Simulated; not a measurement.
System: SiS₂ (Ibam, No. 72). Method: G0W0@PBEsol+SOC (plane waves, hard PAW, contour deformation, complete-basis limit, spin–orbit shift from PBEsol).

Settings: largest k mesh 6×6×6 (not extrapolated in the mesh).

Cell (measured lattice):

S₂Si is taken in the orthorhombic space group Ibam (No. 72), Pearson symbol oI12. Cell: a = 5.5640 Å, b = 9.5450 Å, c = 5.5520 Å, α = 90.00°, β = 90.00°, γ = 90.00°. S on 8j is surrounded by 2 Si at 2.133 Å (bent). Si on 4a is coordinated by 4 S at 2.133 Å (tetrahedral). (Neighbours: up to the widest gap in distance over summed covalent radii, below 1.35, at either atom.)
(The calculation used a cell of 6 atoms; values per cell refer to that cell.)

Task: Estimate the band gap that the calculation returns.

Result: 
band gap: 4.63 eV

Note: spin–orbit coupling enters as the shift of the gap found with a semilocal functional; cell and atoms aren't relaxed at this level.

Computed values are for the static lattice.

Computing time: about 7 core-hours (a rough figure).
